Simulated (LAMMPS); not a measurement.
LAMMPS 22 Jul 2025 runs on several systems. Levels: (1) classical MD, MEAM (library.meam); (2) classical MD, AIREBO (CH.airebo); (3) classical MD, Stillinger-Weber (Si.sw); (4) classical MD, EAM (Finnis-Sinclair form) (Fe_mm.eam.fs). Common settings: task = MD, nve, shape (slab and sphere leave vacuum in the box) = bulk, temperature = 800 K, neighbor skin = 2 Å, neigh_modify = every 1 delay 0 check yes, thermo = 100, newton = on (default), atom_modify sort (bins of 2 Å where set) = 1000 (default), comm_style = brick (default).

Hardware: Arm Neoverse V2, 96 cores on 1 socket, no SMT, 1 L3 cache group.

Each time is the median wall time of two to five repeats, run one at a time on the otherwise empty machine; start-up is included. Processes are pinned to neighbouring cores unless said otherwise. Build: PyPI wheel: MPICH, OPENMP and OPT packages. Other compilers and libraries give other times. Scratch files lie in a memory file system. A preparatory run goes ahead and isn't timed.

| job | system | level | potential | replicate | steps | timestep | on 4 cores | wall time | to run on 32 cores as |
|---|---|---|---|---|---|---|---|---|---|
| A | Si, 4096 atoms | (1) | MEAM, library.meam | 8×8×8 | 1500 | 1 fs | 4 ranks | 3.2 s | 32 ranks |
| B | C, 4096 atoms | (2) | AIREBO, CH.airebo | 8×8×8 | 800 | 0.5 fs | 4 ranks | 24 s | 32 ranks |
| C | Si, 32768 atoms | (3) | Stillinger-Weber, Si.sw | 16×16×16 | 2000 | 1 fs | 4 ranks | 21 s | 32 ranks |
| D | Fe, 2000 atoms | (4) | EAM (Finnis-Sinclair form), Fe_mm.eam.fs | 10×10×10 | 10000 | 2 fs | 4 ranks | 7.1 s | 32 ranks |

Q: All are to run on 32 cores. Order them by how well they scale to that count. (Efficiency counted from 4 cores.)

A: Best first: C (89 %, 2.9 s), B (74 %, 4.0 s), D (54 %, 1.6 s), A (51 %, 0.78 s). Within 8 % of each other: D and A.
